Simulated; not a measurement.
Migration barriers: Br vacancy in LaBr3 (P6_3/m), charge state +1

Defect: Br vacancy in LaBr3 (P6_3/m), charge state +1. Computed with PBE, PAW (plane waves to 420 eV).

Settings: 64 host sites, the relaxed PBE lattice, the Γ point alone, smearing 0.01 eV, spin-restricted, no image-charge correction. No zero-point or tunnelling terms. Spin-orbit coupling is left out. The charge state is imposed; whether it is stable for some Fermi level was not computed. Forms of the defect that were not tried may lie lower.

Barriers: single points on a 2×2×2 k-point mesh shifted by half a step along c at the bands' geometries.

```json
[
 {"Route": "a nearby Br atom hops onto the vacant site", "Start site over the lowest site run (eV)": "0.00", "Hop (Å)": "2.86", "Forward barrier (eV)": "0.33", "Backward barrier (eV)": "0.33", "Neighbours at the start": "Br at 3.51, 2 Br at 3.53; La at 3.09, La at 3.18, La at 3.21 Å", "Neighbours at the saddle": "2 Br at 3.36, 2 Br at 3.56; 2 La at 2.94 Å", "Saddle order": "not checked, on a symmetry element", "Forward, on the band's own sampling (eV)": "0.32"},
 {"Route": "a nearby Br atom hops onto the vacant site", "Start site over the lowest site run (eV)": "0.00", "Hop (Å)": "3.45", "Forward barrier (eV)": "0.47", "Backward barrier (eV)": "0.47", "Neighbours at the start": "Br at 3.51, Br at 3.59; La at 3.10, La at 3.14, La at 3.25 Å", "Neighbours at the saddle": "Br at 3.46, Br at 3.59; La at 2.88 Å", "Saddle order": "not checked", "Forward, on the band's own sampling (eV)": "0.46"},
 {"Route": "a nearby Br atom hops onto the vacant site", "Start site over the lowest site run (eV)": "0.00", "Hop (Å)": "3.60", "Forward barrier (eV)": "0.58", "Backward barrier (eV)": "0.58", "Neighbours at the start": "2 Br at 3.53, Br at 3.56; 2 La at 3.08, La at 3.33 Å", "Neighbours at the saddle": "2 Br at 3.22, Br at 3.54; 2 La at 2.91 Å", "Saddle order": "not checked, on a symmetry element", "Forward, on the band's own sampling (eV)": "0.58"}
]
```

Paths come from CI-NEB runs. Of the routes that converged and passed our checks, the lowest saddle point lies 0.33 eV above the lowest of the sites run (a nearby Br atom hops onto the vacant site); other sites, such as split forms, and other routes may lie lower. A band can be held on a symmetry element, so unchecked saddle points there may be too high.

The whole set of runs took roughly 2.2 core-hours.
